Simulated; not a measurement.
**BeTe: Be on a Te site (antisite), symmetric start**

Start from an 8-atom supercell of BeTe in the zinc blende structure (space group F-43m, No. 216; a = 5.6569 Å) at its relaxed geometry.

Now apply this change: a neutral Be on a Te site (antisite), symmetric start, atoms relaxed at fixed cell.

Computed with plane-wave PAW DFT at the r2SCAN level (unnamed code 500 eV), spin-orbit coupling left out. Γ-centred 4×4×4 mesh, Fermi–Dirac width 0.01 eV.

```json
{
  "pressure": "-2.9 GPa (base 0.0 GPa)"
}
```

Final structure:

```xyz
8
Lattice="-5.6569 0.0000 0.0000 0.0000 0.0000 5.6569 0.0000 5.6569 0.0000" Properties=species:S:1:pos:R:3 pbc="T T T"
Be    -1.4142     4.2427     4.2427
Te    -4.2427     1.4142     4.2427
Te    -4.2427     4.2427     1.4142
Te    -1.4142     1.4142     1.4142
Be     0.0000     0.0000     0.0000
Be    -2.8285     2.8285     0.0000
Be    -2.8285     0.0000     2.8285
Be     0.0000     2.8285     2.8285
```

The magnetic state is the one reached from the starting moments; the real material's order can differ, and small cells can't hold many antiferromagnetic ones. In so small a cell the defect repeats every few ångströms: this is an ordered compound, not a dilute defect. A case with no gap was solved on a k-mesh chosen for an insulator, which is coarse for it. The defect started on the symmetric site and kept its symmetry, so it may sit on a saddle. The defect cell is spin-polarised and ends with 1.2 μB, a fractional moment that hangs on the mesh and smearing.
